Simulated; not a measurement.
Here is the system:

```
SnS2
1.0
    3.81243     0.00000     0.00000
   -1.90621     3.30166     0.00000
    0.00000     0.00000    18.93629
Sn S
1 2
Direct
  0.00000   0.00000   0.50000
  0.33333   0.66667   0.57602
  0.66667   0.33333   0.42398
```

Computed with PBE, rigid bands (plane waves, PAW, scalar-relativistic). Condition of this run: biaxial strain +3 %. Geometry: cell and atoms relaxed with PBE, then loaded as said.

**Question.** Predict the hole conductivity mass (n e² τ/σ) at 300 K, by direction if it differs.

**Answer.** 1.69 mₑ.

**Question.** What conductivity effective mass do dilute electrons have at 300 K?

**Answer.** 0.43 mₑ.

**Question.** And the band gap?

**Answer.** 1.60 eV at this level; semilocal functionals usually fall short of the measured gap.

Rigid bands, one relaxation time for all states, no polarons. Spin-orbit coupling is left out; where it splits the top of the valence band it changes the hole mass and lowers the gap.
